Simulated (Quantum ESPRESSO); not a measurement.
Quick settings and what they miss: K₂PtCl₄ (P4/mmm, 7 atoms in the cell)

Self-consistent single point.

```xyz
7
Lattice="6.9669 0.0000 0.0000 0.0000 6.9669 0.0000 0.0000 0.0000 4.1184" Properties=species:S:1:pos:R:3 pbc="T T T"
K      0.0000     3.4835     2.0592
K      3.4835     0.0000     2.0592
Pt     0.0000     0.0000     0.0000
Cl     1.6265     5.3404     0.0000
Cl     5.3404     1.6265     0.0000
Cl     1.6265     1.6265     0.0000
Cl     5.3404     5.3404     0.0000
```

Method of the run: PBEsol, PseudoDojo standard norm-conserving (PBESOL) pseudopotentials (plane waves; Quantum ESPRESSO 7.5).

Base settings: ecutwfc = 85 Ry; occupations = smearing; smearing = gauss; degauss = 0.0036749 Ry; potentials = {K: K.upf, Pt: Pt.upf, Cl: Cl.upf}; K_POINTS = automatic 4 4 7 0 0 0; conv_thr = 1e-10 Ry.

Tight run (finer mesh or higher cutoff; not a proven limit): ecutwfc: 85 Ry → 119 Ry; conv_thr: 1e-10 Ry → 7.3e-11 Ry; K_POINTS: automatic 4 4 7 0 0 0 → automatic 6 6 10 0 0 0. It gave top of the valence band (on the code's own zero) 3.47 eV; gap on the k-point mesh 1.82 eV; pressure -0.20 GPa; largest force (vector length) 0.079 eV/Å.

Quick runs, as changes from the base:
- A: the base itself
- B: ecutwfc: 85 Ry → 42 Ry; K_POINTS: automatic 4 4 7 0 0 0 → automatic 2 2 2 1 1 1
- C: ecutwfc: 85 Ry → 68 Ry; K_POINTS: automatic 4 4 7 0 0 0 → automatic 2 2 2 0 0 0; potentials: PseudoDojo standard norm-conserving (LDA) [LDA (PW92)]
- D: ecutwfc: 85 Ry → 51 Ry; smearing: gauss → cold; degauss: 0.0036749 Ry → 0.0147 Ry; K_POINTS: automatic 4 4 7 0 0 0 → automatic 6 6 6 0 0 0
- E: ecutwfc: 85 Ry → 68 Ry; smearing: gauss → fd; degauss: 0.0036749 Ry → 0.036749 Ry; K_POINTS: automatic 4 4 7 0 0 0 → automatic 6 6 6 1 1 1
- F: ecutwfc: 85 Ry → 59 Ry; smearing: gauss → fd; degauss: 0.0036749 Ry → 0.0099958 Ry; K_POINTS: automatic 4 4 7 0 0 0 → automatic 4 4 4 0 0 0

Energies are extrapolated to zero smearing width, which holds to low order in the width alone (under cold and Methfessel-Paxton smearing the free energy itself is taken).

Dashes: gap of B, left out as unsure on this mesh or at this smearing; time of B, under 30 s; energy of C, another energy zero; gap of E, no gap found.

Gaps are read on each run's own mesh, which may miss the band edges.

† marks runs with another functional, U, potentials or spin treatment: their distance from the tight run is not a convergence error alone.

The count of work is k-points × plane waves × bands × iterations; it is no time. Core times come from one kind of shared machine and are given to one figure; runs under 30 s give none.

The starting cell comes from a database of computed structures (which also holds hypothetical and non-ambient phases and stackings), without a prior relaxation at this level. Its lattice was rescaled by a random factor within 2.5 % of one. Spin-orbit coupling is off.

```tsv
run	energy less tight (meV/atom)	pressure less tight (GPa)	largest miss in a force vector (eV/Å)	gap on the mesh less tight (eV)	count of work / tight	core time / tight (rough)
A	0.2	0.00	0.000	0.000	0.24	0.2
B	530.5	-11.42	0.079	–	0.0035	–
C†	–	-1.84	0.210	-0.102	0.039	0.03
D	154.7	-4.49	0.021	0.002	0.19	0.1
E	34.8	0.46	0.339	–	0.12	0.09
F	40.6	-1.61	0.008	0.001	0.11	0.08
```

Among the runs at the tight run's level, the energy misses run from 0.2 to 530.5 meV/atom.
